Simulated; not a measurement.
**CsCl-type PdAl (model structure)**

Method: PBE-D3(BJ) (plane waves, PAW).

Numerical settings: plane-wave cutoff 500 eV, 18×18×18 k mesh, Fermi–Dirac smearing 0.1 eV, scalar-relativistic PAW data made under PBE.

Cell (relaxed at this level):

```xyz
2
Lattice="3.0376 0.0000 0.0000 0.0000 3.0376 0.0000 0.0000 0.0000 3.0376" Properties=species:S:1:pos:R:3 pbc="T T T"
Al     1.5188     1.5188     1.5188
Pd     0.0000     0.0000     0.0000
```

For CsCl-type PdAl (model structure), the band gap is none.

Note: the relaxation could raise the start's symmetry but not lower it, so the cell can be a saddle point.

Spin–orbit coupling is not included.

The computed numbers hold no vibrational or temperature effects.

It cost roughly 22 core-seconds of CPU time.

A model structure was made by putting elements into a prototype or built by hand; it is no filed structure, need not be a known phase, and can be a saddle point held by its symmetry.

The program is a code for electronic structure.
